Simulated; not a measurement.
Consider the formation energy of SiGeC2 (P-4m2) from the elements. Reaction: 2 C (graphite) + Si (diamond) + Ge (diamond) → SiGeC2 (P-4m2). A negative value means that the right-hand side lies lower. The value is per atom of the solid.

SiGeC2 (P-4m2), 4 atoms in the cell; this is a structure built by hand that this text hasn't matched to a measured one, k-point mesh 10×10×8 on the run's own vectors.
```yaml
crystal:
  lattice:
    - [3.15610, 0.00000, 0.00000]
    - [0.00000, 3.15610, 0.00000]
    - [0.00000, 0.00000, 4.45546]
  atoms:
    - { symbol: Si, position: [0.00000, 0.00000, 0.00000] }
    - { symbol: C, position: [0.50000, 0.00000, 0.23556] }
    - { symbol: Ge, position: [0.50000, 0.50000, 0.50000] }
    - { symbol: C, position: [0.00000, 0.50000, 0.76444] }
```

C (graphite, P6₃/mmc), 4 atoms in the cell, k-point mesh 18×18×6 on the run's own vectors. Conventional cell: a = 2.465 Å, b = 2.465 Å, c = 6.742 Å, α = 90.00°, β = 90.00°, γ = 120.00°.

Si (diamond, Fd-3m), 2 atoms in the cell, k-point mesh 10×10×10 on the run's own vectors. Conventional cell: a = b = c = 5.4214 Å, α = β = γ = 90.00°.

Ge (diamond, Fd-3m), 2 atoms in the cell, k-point mesh 10×10×10 on the run's own vectors. Conventional cell: a = b = c = 5.6998 Å, α = β = γ = 90.00°.

Plane-wave PAW calculations with the program, its default PAW set, cutoff 420 eV, 500 eV for r2SCAN. The structures are at rest with PBE+D3(BJ); other levels are single points on them. HSE06 runs on coarser k-point meshes, mended by the PBE difference between the two meshes. Some cells are metallic or hold partly filled levels, where a hybrid on a coarse mesh is less sure. Neutral cells; Fermi-Dirac smearing of at most 0.05 eV in the solids, energies taken to zero width. The lattices are those relaxed with PBE+D3(BJ), so at other levels the solids can be strained, which adds to the spread. A dispersion term (D3(BJ), or D4 for r2SCAN) was computed beside these levels and is taken off wherever the name lacks it. No zero-point or thermal terms. The state moves with the level: Ge (diamond) is free of partly filled levels with HSE06 but metallic or partly filled with PBE.

**Question.** Estimate the value that r2SCAN+D4 returns for this input.

**Answer.** 0.02 eV/atom, for 2 C (graphite) + Si (diamond) + Ge (diamond) → SiGeC2 (P-4m2).

**Question.** How does the value move with the functional?

**Answer.** 
```tsv
Method	value (eV/atom)	less r2SCAN+D4
PBE+D3(BJ)	0.06	0.04
r2SCAN	0.04	0.02
HSE06	0.06	0.04
```

The levels span 0.04 eV/atom, from r2SCAN+D4 (0.02) to PBE+D3(BJ) (0.06).
